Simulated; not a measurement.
A periodic model of molten Si₆₄Ge₃₂: The frame is taken from the liquid, at a set temperature of 1700 K (mean kinetic temperature of the stretch 1649 K), run with the CHGNet potential and a short-range wall. The volume is set by the preparation, not predicted. It is a model cell: composition and starting density were chosen by hand, and all elements were melted together. Levels lie close to the Fermi energy in this frame, and no moments were tried. The stretch lasted under a few ps.

```
GeSi2
1.0
   12.79283     0.00000     0.00000
    0.00000    12.79283     0.00000
    0.00000     0.00000    12.79283
Si Ge
64 32
Direct
  0.98099   0.78617   0.17689
  0.21487   0.76292   0.85155
  0.42645   0.77151   0.84364
  0.80715   0.78542   0.37450
  0.06863   0.82579   0.93804
  0.21928   0.66623   0.41904
  0.04701   0.97344   0.27427
  0.79994   0.53340   0.92618
  0.15957   0.37237   0.89332
  0.71001   0.20660   0.44833
  0.25505   0.36266   0.19679
  0.00150   0.78405   0.55479
  0.45154   0.36740   0.92633
  0.36784   0.69990   0.56305
  0.90782   0.18958   0.39804
  0.55061   0.11554   0.07982
  0.54445   0.92758   0.90143
  0.72277   0.35847   0.33587
  0.57166   0.57657   0.45074
  0.87686   0.81205   0.92103
  0.67586   0.10560   0.76988
  0.39242   0.04826   0.99383
  0.54716   0.43823   0.10754
  0.06238   0.14261   0.99919
  0.17418   0.57950   0.93702
  0.95458   0.31707   0.52324
  0.49204   0.14134   0.84332
  0.18335   0.72164   0.60789
  0.99809   0.03272   0.43789
  0.51476   0.03298   0.45504
  0.03159   0.13630   0.19812
  0.71601   0.76777   0.18556
  0.38698   0.53741   0.82900
  0.64992   0.57777   0.21734
  0.68386   0.67070   0.63738
  0.06010   0.62805   0.43454
  0.98872   0.80540   0.35111
  0.85754   0.91449   0.12541
  0.92535   0.50390   0.56761
  0.41226   0.71933   0.10731
  0.83493   0.48155   0.39687
  0.22721   0.59035   0.76078
  0.28850   0.35333   0.02007
  0.37654   0.54676   0.03531
  0.88847   0.96463   0.57265
  0.01027   0.04051   0.68045
  0.46144   0.52586   0.61608
  0.62159   0.85208   0.74229
  0.31895   0.86560   0.99277
  0.27063   0.10286   0.35608
  0.88380   0.09505   0.08701
  0.43591   0.46779   0.27519
  0.46308   0.29206   0.74011
  0.18262   0.97390   0.43420
  0.37341   0.92525   0.48944
  0.28941   0.86251   0.31342
  0.74070   0.52311   0.76409
  0.56079   0.38992   0.37151
  0.84568   0.37844   0.06765
  0.55321   0.13128   0.60510
  0.80703   0.96664   0.29957
  0.87034   0.21725   0.23550
  0.31489   0.99610   0.17253
  0.77198   0.34088   0.91633
  0.96638   0.55347   0.83635
  0.80664   0.80607   0.73163
  0.10878   0.48395   0.54687
  0.15583   0.89527   0.12198
  0.89709   0.56150   0.22791
  0.75201   0.19959   0.64391
  0.54683   0.13654   0.28790
  0.54928   0.63063   0.78124
  0.87228   0.08919   0.77548
  0.26146   0.94846   0.67048
  0.65589   0.16120   0.95247
  0.07751   0.58602   0.12366
  0.75926   0.41256   0.62213
  0.00134   0.38185   0.21127
  0.62441   0.37529   0.77927
  0.39562   0.20225   0.45764
  0.25267   0.17402   0.01898
  0.61562   0.93517   0.16868
  0.45870   0.84938   0.64159
  0.05550   0.40584   0.72703
  0.46744   0.27520   0.19892
  0.23619   0.28924   0.36901
  0.69639   0.86750   0.99055
  0.06409   0.99327   0.88592
  0.99121   0.30828   0.97237
  0.69460   0.96987   0.47337
  0.69133   0.25990   0.18137
  0.25709   0.37138   0.71405
  0.88100   0.64749   0.67219
  0.58859   0.71331   0.98747
  0.32806   0.40778   0.51570
  0.47858   0.85681   0.29753
```

All values below come from PBE, scalar-relativistic without spin-orbit coupling (plane waves to 420 eV, PAW). Sampling: one k-point at (1/4, 1/4, 1/4); Fermi-Dirac width 0.1 eV; no spin polarisation. One k-point is coarse where levels lie close to the Fermi energy, as here: forces can move by some tenths of an eV/Å on a denser mesh.

Question: What static pressure (without the ions' kinetic part) does the frame have on this sampling and cutoff?

Answer: -5.1 kbar

Question: Give the DFT forces beside those of the CHGNet potential, and the mean absolute difference of the components.

Answer: 
```
atom     Fx     Fy     Fz  Fx CHGNet  Fy CHGNet  Fz CHGNet
----  -----  -----  -----  ---------  ---------  ---------
Si1    0.95  -1.04  -1.47       0.64      -0.69      -1.57
Si2    0.91   0.11   0.02       0.77      -0.37      -0.18
Si3   -0.30   0.70   0.07       0.04       0.58       0.15
Si4   -0.76   0.20  -0.43      -0.75       0.27      -0.55
Si5   -0.56  -1.26   1.05      -0.61      -0.84       1.18
Si6    4.16   1.20  -0.50       4.13       1.29       0.10
Si7    0.33  -0.68  -0.48       0.27      -0.95      -0.02
Si8    0.51   0.32   1.90       0.62      -0.32       1.89
Si9   -0.24   0.87   0.34      -0.30       0.99       0.03
Si10   0.30  -0.96   0.07       0.53      -0.43       0.45
Si11   0.63   0.64   0.69       0.92       0.79       0.84
Si12  -0.08   0.04  -0.17      -0.25      -0.21       0.01
Si13   0.40   0.63   0.04       0.04       0.48      -0.17
Si14   0.05  -1.03  -0.36       0.06      -0.76      -0.32
Si15  -0.15  -0.52   2.28      -0.14      -0.35       2.51
Si16  -1.84  -1.23   1.57      -1.70      -1.04       2.02
Si17  -0.82   0.31  -0.53      -0.64      -0.13      -0.57
Si18   1.42  -0.40   0.46       1.26      -0.70       0.14
Si19  -0.02  -0.44   0.25      -0.24      -0.76       0.21
Si20   0.17  -0.06  -0.08      -0.09      -0.07      -0.12
Si21  -0.97  -1.82   0.91      -1.16      -1.35       0.79
Si22   0.47  -0.46  -0.14       0.12      -0.20      -0.10
Si23  -0.40   0.70  -0.22      -0.61       0.62      -0.05
Si24  -0.17  -0.77   1.02       0.02      -0.60       0.88
Si25  -0.36  -0.41   0.65       0.10      -0.47       0.74
Si26   0.27   0.81   0.27       0.01       0.44       0.19
Si27  -0.31  -0.52   0.25       0.12      -0.70      -0.04
Si28  -0.28   0.29   0.42       0.03      -0.14       0.18
Si29  -0.60   0.19   0.94      -0.22       0.23       0.93
Si30  -0.14  -0.12  -0.49       0.14       0.24      -0.70
Si31   1.07   0.44  -0.63       0.58       0.37      -0.88
Si32   0.47  -0.32   0.76       0.31      -0.44       0.81
Si33   0.35  -0.57   0.61       0.84      -0.40       0.68
Si34  -0.12  -0.35   0.03      -0.28      -0.12       0.17
Si35  -0.66  -0.44  -0.43      -0.32      -0.06       0.01
Si36  -3.35   0.17  -0.24      -3.86       0.25       0.05
Si37  -0.08  -0.47   2.02       0.21      -0.24       1.48
Si38  -0.12  -0.35  -0.34      -0.36      -0.21      -0.64
Si39  -0.97  -0.73  -1.40      -0.73      -0.45      -1.28
Si40   0.41   0.83  -0.32       0.37       0.58      -0.86
Si41   0.81   0.64   0.44       0.86       0.65       0.34
Si42  -0.48   0.15  -1.18      -0.47       0.54      -1.00
Si43   0.68   0.83  -0.34       0.35       0.19      -0.35
Si44  -0.09  -0.18  -0.38      -0.08      -0.04      -0.44
Si45  -0.51  -1.33   0.00      -0.10      -1.08      -0.34
Si46   2.26  -0.14  -0.15       1.96      -0.43       0.03
Si47  -0.27   0.62  -0.50      -0.16       0.89      -0.66
Si48   0.14   0.05   0.06      -0.12       0.04      -0.07
Si49   0.18  -0.67   0.04       0.41      -0.77       0.32
Si50   0.42   0.27  -1.62       0.57       0.49      -1.42
Si51  -0.04   0.10  -0.72       0.17       0.05      -0.15
Si52  -1.12   0.75  -1.26      -1.04       0.13      -1.40
Si53  -0.90  -0.35  -0.60      -0.60       0.01      -0.13
Si54  -0.74  -0.91   0.72      -0.47      -0.90       0.64
Si55  -0.82  -0.19  -0.20      -0.85      -0.29      -0.17
Si56  -0.84  -0.81   0.55      -0.52      -0.20       0.38
Si57  -0.70   1.27  -0.29      -0.99       1.14      -0.70
Si58  -1.80   0.55   1.57      -1.37       0.86       1.75
Si59   0.11   0.83   2.15       0.30       0.68       1.66
Si60  -0.12   0.97   0.99       0.39       0.79       0.89
Si61  -0.44  -0.16   0.28      -0.37      -0.16       0.35
Si62  -0.11   0.70  -2.05      -0.38       0.82      -2.51
Si63   0.14   0.74   0.77       0.08       0.45       0.82
Si64  -0.70  -1.02  -1.62      -1.05      -0.62      -1.61
Ge65   0.60   0.52   0.11       0.40       0.28       0.13
Ge66   0.25   2.10   0.56      -0.22       1.05       0.63
Ge67   1.33  -0.81  -0.33       0.90      -0.57      -0.15
Ge68  -0.23  -0.49  -0.17      -0.38      -0.58      -0.58
Ge69  -0.81   0.30  -0.02      -0.32      -0.08       0.03
Ge70   0.96   1.89  -1.60       0.46       1.28      -1.56
Ge71   0.97  -1.21   1.02       0.48      -1.06       0.62
Ge72   0.62  -0.02   0.31       0.05      -0.11       0.00
Ge73  -1.28   0.39   1.12      -1.05       0.36       1.02
Ge74  -0.09  -0.62  -0.51       0.03      -0.36      -0.40
Ge75   2.15   1.19  -1.43       1.96       1.30      -1.79
Ge76   0.22   0.56   0.00      -0.03       0.16      -0.09
Ge77   0.01  -1.14  -1.49       0.23      -1.35      -1.08
Ge78   0.08  -0.46  -0.29       0.04       0.01      -0.20
Ge79  -0.05  -0.44   0.60       0.18      -0.19       0.39
Ge80   1.11   0.43   0.79       0.38       0.16       0.41
Ge81  -0.53  -0.97   0.14      -0.07      -0.70       0.13
Ge82  -0.15   0.54   0.57      -0.18       0.48       0.16
Ge83  -0.30  -0.07   0.47      -0.22      -0.33       0.48
Ge84  -0.72  -0.37  -0.30      -0.59      -0.28       0.07
Ge85  -1.37   1.44  -1.04      -1.02       1.08      -0.53
Ge86  -1.07   0.22  -0.06      -0.47       0.05      -0.08
Ge87   1.52   0.63   0.13       1.24       0.38       0.41
Ge88  -0.46   1.40  -1.44      -0.28       1.66      -1.35
Ge89   0.17   0.56  -0.66       0.18       0.45      -0.41
Ge90   1.27  -0.14  -0.34       0.75      -0.30      -0.10
Ge91  -0.10  -0.11  -1.14       0.48       0.26      -0.89
Ge92   0.85   0.04   0.21       0.48      -0.11       0.14
Ge93   1.09   0.24  -0.04       0.97       0.31      -0.31
Ge94  -0.93  -1.45   0.22      -0.99      -0.59       0.28
Ge95  -0.02   0.03   0.01       0.00       0.22       0.19
Ge96   0.28  -0.42  -0.44       0.19      -0.25      -0.23
```
(forces in eV/Å)
Mean absolute difference 0.233 eV/Å against an r.m.s. DFT component of 0.85 eV/Å.
